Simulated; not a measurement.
Start of a relaxation of (BP)7/(AlN)1 zinc blende (110) superlattice on BP (AlN held in this type, which need not be the stable form):

```
CELL_PARAMETERS angstrom
      3.21619     0.00000     0.00000
      0.00000     4.54849     0.00000
      0.00000     0.00000    12.77463
ATOMIC_POSITIONS crystal
  B  0.00000 0.00000 0.00000
  P  0.50000 0.25000 0.00000
  B  0.50000 0.50000 0.12588
  P  0.00000 0.75000 0.12588
  B  0.00000 0.00000 0.25176
  P  0.50000 0.25000 0.25176
  B  0.50000 0.50000 0.37765
  P  0.00000 0.75000 0.37765
  B  0.00000 0.00000 0.50353
  P  0.50000 0.25000 0.50353
  B  0.50000 0.50000 0.62941
  P  0.00000 0.75000 0.62941
  B  0.00000 0.00000 0.75529
  P  0.50000 0.25000 0.75529
  Al 0.50000 0.50000 0.87765
  N  0.00000 0.75000 0.87765
```

Method: PBE (plane waves to 420 eV, PAW). No spin–orbit coupling. Its k-point mesh 7×5×2, Fermi–Dirac width 0.01 eV.

Held fixed: cell quantities a, b, angles; free forces relaxed under 0.02 eV/Å.

Question: What does it relax into, and how much energy is released?

Answer: The energy falls by 3.740 eV, and the end has space group Pmm2, which the start had and the run cannot lower.

```
CELL_PARAMETERS angstrom
      3.21619     0.00000     0.00000
      0.00000     4.54849     0.00000
      0.00000     0.00000    12.83255
ATOMIC_POSITIONS crystal
  B  0.00000 0.99045 0.98881
  P  0.50000 0.24046 0.00708
  B  0.50000 0.48598 0.13074
  P  0.00000 0.73652 0.12266
  B  0.00000 0.98870 0.25058
  P  0.50000 0.23820 0.25369
  B  0.50000 0.48642 0.37765
  P  0.00000 0.73641 0.37765
  B  0.00000 0.98870 0.50471
  P  0.50000 0.23820 0.50160
  B  0.50000 0.48598 0.62455
  P  0.00000 0.73652 0.63263
  B  0.00000 0.99045 0.76648
  P  0.50000 0.24046 0.74821
  Al 0.50000 0.59390 0.87765
  N  0.00000 0.82265 0.87765
```
